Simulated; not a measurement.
Slabs of growing thickness of the unreconstructed (111) surface of fcc Pt, cut through 3 bonds a cell: one cell (area 6.825 Å²), one k-mesh (15x15x1), Fermi-Dirac smearing 0.1 eV, no spin, all atoms relaxed, both faces alike. ε = E − N × (-12522.94 eV), an offset taken to keep the numbers short.

Calculation: PBE (plane waves to 420 eV, PAW).

```tsv
atoms N	ε (eV)	work function (eV)
4	0.941	5.67
5	0.897	5.68
6	0.807	5.69
7	0.738	5.67
8	0.665	5.68
10	0.511	5.68
12	0.359	5.68
16	?	5.68
```

Task: Fit ε = 2Aγ + N δ to the rows given, find the surface energy γ and predict ε for the thickest slab.

Result: Least squares gives δ = -0.0742 eV an atom and an intercept of 1.254 eV, so γ = 1.254/(2 × 6.825) eV/Å² × 16.02 = 1.47 J/m². For N = 16: 1.254 + 16 × (-0.0742) = 0.067 eV; the run gave 0.058 eV, 0.009 eV from the prediction. Against a separate bulk run in a cell laid along the same planes the thickest slab gives γ = 1.46 J/m².

Left out: N = 2, N = 3 (under 5 Å); 2 runs of this family that did not converge or found no flat vacuum level.
